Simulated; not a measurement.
## Alloy series in Cu

Base system: Cu (space group P6_3/mmc, No. 194; a = 2.5150 Å, c = 8.2627 Å; a cell from a computed database, its experimental status unchecked).

The other end (x = 1) is Ni (space group P6_3/mmc, No. 194; ferromagnetic; a model cell): 10.40 Å³/atom, gap zero; this end may not be an ambient phase.

Ni replaces a fraction x of Cu; each row is one arrangement (x, atoms in the cell, starting space group or random), fully relaxed.

Level of theory: PBEsol (PAW; 420 eV plane waves; no spin-orbit coupling).

```json
[
 {"Ni fraction x": "0", "volume per atom (Å³/atom)": "11.315"},
 {"Ni fraction x": "0.25 (Pmmn, 8 atoms)", "volume per atom (Å³/atom)": "11.032"},
 {"Ni fraction x": "0.5 (Pmm2, 8 atoms)", "volume per atom (Å³/atom)": "?"},
 {"Ni fraction x": "0.625 (P3m1, 8 atoms)", "volume per atom (Å³/atom)": "10.705"},
 {"Ni fraction x": "1", "volume per atom (Å³/atom)": "10.398"}
]
```

Task: Fit V(x) = (1 − x) V(0) + x V(1) − b x(1 − x) with the ends held (b = 0 is Vegard's rule) to the rows shown and predict the withheld row.

Result: Least squares on the printed values gives b = 0.21 Å³/atom, against 10.857 Å³/atom from the straight line alone (largest residual 0.015 Å³/atom); this predicts 10.805 Å³/atom, and the run gives 10.802 Å³/atom, 0.003 lower.

Other magnetic orders, which the real material may have, were not ruled out. These are small ordered cells, not random alloys; other orderings at the same x differ. Stability against distortions was not tested. Starting moments died away, wholly or in part, for x(Ni) = 0.25, 8 atoms, Pmmn; another magnetic solution may exist. Spin-polarised in the final run: Ni, CuNi and Cu3Ni5; the other runs are not. This is not the structure that Cu has at room temperature and ambient pressure. This is not the structure that Ni has at room temperature and ambient pressure.
